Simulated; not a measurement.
A run: ZrSe2 with a change (uniaxial strain ε_xx = +2.00 %); DFT with PBEsol-D3(BJ), PAW potentials and a 420 eV plane-wave cutoff, no spin-orbit coupling.

Input:

Input:
```yaml
crystal:
  lattice:
    - [3.7330140321, 0, 0]
    - [-1.8665070161, 3.1694950828, 0]
    - [0, 0, 5.8412411874]
  atoms:
    - { symbol: Zr, position: [0, 0, 0] }
    - { symbol: Se, position: [0.3333333333, 0.6666666667, 0.2753482735] }
    - { symbol: Se, position: [0.6666666667, 0.3333333333, 0.7246517265] }
basis: { ecutwfc: 420, ecutrho_ratio: 4, xc_grid: 2, fft_grid_basis: typed }
kpoints: { mp_grid: { grid: [18, 18, 10] } }
hamiltonian:
  xc: pbesol
  dispersion: d3bj
  pseudopotentials: { kind: paw }
scf: { occupations: { method: fermi_dirac, width: 0.1 }, convergence: { dr2_threshold: 0.0000000003 } }
relax: { f_tol: 0.005, max_steps: 50 }
output: { forces: true, stress: true }
checkpoint: { write: state.ck, write_every: 1000 }
```

Output (explanatory and most iteration lines left out):

```
Relaxation: its limit of steps is 50 (relax.max_steps)
Pseudopotential: Zr, paw, valence charge 12
Pseudopotential: Se, paw, valence charge 16
Crystal: 3 atoms, lattice volume = 69.112 Å³
Basis set: ecut = 420 eV, 1371 PW (Γ), exchange–correlation on 50×50×80 points (8 copies of the dense FFT grid, shifted against one another)
Bands: 27, of which v1, the nominal top of the filled ones, is band 22 counted from 1 (21 counted from 0)
Symmetry: 4 space group operations
Space group: C2/m (ITA 12), of the structure as read, at distance tolerance 4.1e-5 Å
k-points: 866 of 3240
Functional: x = pbesol(κ = 0.804, μ = 0.12345679012345678), c = pbesol(β = 0.046)
SCF iter   1: F=—  HF=-14982.268013 eV  |F-HF|=—  |Δ(HF+E_count)|=         —  Δρ=2.42e-3  dr2=4.31e-3  ethr=1.77e-3  ⟨swp⟩=5.2  Hψ=89423  notcnv=0
SCF iter   2: F=—  HF=-14982.267003 eV  |F-HF|=—  |Δ(HF+E_count)|=   1.01e-3  Δρ=1.43e-3  dr2=1.49e-3  ethr=9.79e-6  ⟨swp⟩=2.2  Hψ=49002  notcnv=0
SCF 1 converged in 9 iterations: F = -14982.266898 eV  dr2 = 2.15e-10
relax step   1: F+E_penalty+E_count = -14982.26689809 eV  Δ(F+E_penalty+E_count) = +0.000e0 eV  max|allowed force component| = 1.784e-1 eV/Å  Δτ_max = 0.0000 Å  (9 SCF iters, accepted)
Crystal: 3 atoms, lattice volume = 69.112 Å³
SCF iter   1: F=—  HF=-14982.255977 eV  |F-HF|=—  |Δ(HF+E_count)|=         —  Δρ=4.20e-3  dr2=1.03e-2  ethr=2.51e-5  ⟨swp⟩=1.0  Hψ=83559  notcnv=0
SCF iter   2: F=—  HF=-14982.253371 eV  |F-HF|=—  |Δ(HF+E_count)|=   2.61e-3  Δρ=2.22e-3  dr2=3.26e-3  ethr=2.33e-5  ⟨swp⟩=1.1  Hψ=23478  notcnv=0
SCF 2 converged in 10 iterations: F = -14982.252450 eV  dr2 = 3.50e-11
relax step   2: F+E_penalty+E_count = -14982.25244988 eV  Δ(F+E_penalty+E_count) = +1.445e-2 eV  max|allowed force component| = 4.477e-1 eV/Å  Δτ_max = 0.0592 Å  (10 SCF iters, rejected (line search))
Crystal: 3 atoms, lattice volume = 69.112 Å³
SCF iter   1: F=—  HF=-14982.272038 eV  |F-HF|=—  |Δ(HF+E_count)|=         —  Δρ=2.79e-3  dr2=4.41e-3  ethr=1.03e-4  ⟨swp⟩=3.6  Hψ=51272  notcnv=0
SCF iter   2: F=—  HF=-14982.270889 eV  |F-HF|=—  |Δ(HF+E_count)|=   1.15e-3  Δρ=1.47e-3  dr2=1.49e-3  ethr=1.00e-5  ⟨swp⟩=1.0  Hψ=30310  notcnv=0
SCF 3 converged in 10 iterations: F = -14982.270468 eV  dr2 = 3.40e-11
relax step   3: F+E_penalty+E_count = -14982.27046764 eV  Δ(F+E_penalty+E_count) = -3.570e-3 eV  max|allowed force component| = 1.444e-2 eV/Å  Δτ_max = 0.0202 Å  (10 SCF iters, accepted)
Crystal: 3 atoms, lattice volume = 69.112 Å³
SCF iter   1: F=—  HF=-14982.270500 eV  |F-HF|=—  |Δ(HF+E_count)|=         —  Δρ=1.45e-4  dr2=1.23e-5  ethr=2.59e-7  ⟨swp⟩=2.1  Hψ=45086  notcnv=0
SCF iter   2: F=—  HF=-14982.270485 eV  |F-HF|=—  |Δ(HF+E_count)|=   1.45e-5  Δρ=7.69e-5  dr2=3.91e-6  ethr=2.79e-8  ⟨swp⟩=1.0  Hψ=30310  notcnv=0
SCF 4 converged in 7 iterations: F = -14982.270484 eV  dr2 = 8.84e-11
relax step   4: F+E_penalty+E_count = -14982.27048404 eV  Δ(F+E_penalty+E_count) = -1.640e-5 eV  max|allowed force component| = 6.005e-3 eV/Å  Δτ_max = 0.0020 Å  (7 SCF iters, accepted)
Crystal: 3 atoms, lattice volume = 69.112 Å³
SCF iter   1: F=—  HF=-14982.270500 eV  |F-HF|=—  |Δ(HF+E_count)|=         —  Δρ=4.52e-5  dr2=1.16e-6  ethr=2.65e-8  ⟨swp⟩=2.0  Hψ=44176  notcnv=0
SCF iter   2: F=—  HF=-14982.270488 eV  |F-HF|=—  |Δ(HF+E_count)|=   1.17e-5  Δρ=2.42e-5  dr2=3.75e-7  ethr=2.64e-9  ⟨swp⟩=1.0  Hψ=30310  notcnv=0
SCF 5 converged in 6 iterations: F = -14982.270488 eV  dr2 = 6.33e-11
relax step   5: F+E_penalty+E_count = -14982.27048796 eV  Δ(F+E_penalty+E_count) = -3.920e-6 eV  max|allowed force component| = 7.739e-5 eV/Å  Δτ_max = 0.0006 Å  (6 SCF iters, accepted)
SCF converged after 6 iterations
Free energy (F): -14982.270488 eV
Internal energy: -14982.257341 eV  (E = F + TS)
E sigma→0 (E₀):  -14982.263915 eV
Entropy (-TS):   -0.013147 eV (-4.382 meV/atom)
Fermi energy:    10.422573 eV
  E_disp       = -1.214269  (pairwise vdW)
--- Forces (eV/Å), atoms counted from 1 ---
  atom   1  Zr     0.00000000     0.00000000     0.00000000
  atom   2  Se     0.00000000    -0.00005872    -0.00007739
  atom   3  Se    -0.00000000     0.00005872     0.00007739
--- Stress (GPa, compression-positive) ---
       -2.219882      -0.000000      -0.000000
       -0.000000      -0.451968       0.121546
       -0.000000       0.121546      -0.306250
  P = ⅓ Tr σ = -0.9927 GPa (-9.927 kbar)
--- Relaxed structure (5 steps of the walk, 4 accepted, 0 SCFs on fresh bases) ---
  atoms:
    - { symbol: Zr, position: [-3.224488857758964e-36, 2.9955759236575745e-47, 0.0] }
    - { symbol: Se, position: [0.3351363910096017, 0.6702727820192034, 0.2726418554737444] }
    - { symbol: Se, position: [0.6648636089903985, 0.3297272179807968, 0.7273581445262558] }
```

Whether these cells are dynamically stable was not tested. The final runs are not spin-polarised. The cell was made from ZrSe2 in the CdI2 type structure (space group P-3m1, No. 164; layered, stacked along the Cartesian z axis) by this change: uniaxial strain ε_xx = +2.00 %.
